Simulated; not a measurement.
An input (PBEsol (PAW, no spin-orbit coupling), earlier PAW set):

Input:
```yaml
crystal:
  lattice:
    - [4.5548087863, 0, 0]
    - [-2.2774043931, 3.9445801183, 0]
    - [0, 0, 5.2747528354]
  atoms:
    - { symbol: Cd, position: [0.6666666667, 0.3333333333, 0.25] }
    - { symbol: Cd, position: [0.3333333333, 0.6666666667, 0.75] }
    - { symbol: Pd, position: [0.6666666667, 0.3333333333, 0.75] }
    - { symbol: Pd, position: [0.3333333333, 0.6666666667, 0.25] }
basis: { ecutwfc: 420, ecutrho_ratio: 4, xc_grid: 2, fft_grid_basis: typed }
kpoints: { mp_grid: { grid: [12, 12, 9] } }
hamiltonian:
  xc: pbesol
  dispersion: none
  pseudopotentials: { paw: { folder: ./paw }, kind: paw }
scf: { occupations: { method: fermi_dirac, width: 0.05 }, convergence: { dr2_threshold: 0.0000000004 } }
output: { forces: true, stress: true }
checkpoint: { write: state.ck, write_every: 1000 }
```

Q: Which symmetry and how many k-points will the program report, and about how many plane waves at Γ?

A: Space group P63/mmc (ITA 194) with 24 operations, k-points 95 of 1296, and 1859 plane waves at Γ.

No phonon test of stability was made. The final runs are not spin-polarised. The cell was made from CdSe by this change: Se → Pd; the result is a hypothetical phase, not in the database extracts checked. CdPd (to P6_3/mmc) changed shape or symmetry markedly on relaxing and may have left the parent's structure type.
